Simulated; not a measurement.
Take HfN in the rock salt structure (space group Fm-3m, No. 225; a = 4.5482 Å; relaxed with 0.1 eV smearing) as the base. Axes: x, y, z lie along the cube axes.

Level of theory: PBE, without spin-orbit coupling.

For the base:

The pressure comes out as 0.0 GPa. The shortest interatomic distance comes out as 2.274 Å.

Now apply this change: the cell is compressed by 0.96 % along x with no lateral relaxation; the atoms relax in the strained cell.

**Question.** Estimate the effect on the energy relative to the base.

**Answer.** The energy grows by 2.0 meV/atom.

**Question.** Predict the new pressure.

**Answer.** The pressure (mean of the normal stresses, compression positive) goes from zero to 2.6 GPa.

**Question.** Predict the new shortest interatomic distance.

**Answer.** The shortest interatomic distance decreases by 0.022 Å to 2.252 Å.

Whether these cells are dynamically stable was not tested. The final runs are not spin-polarised. An odd electron count without spin: HfN.
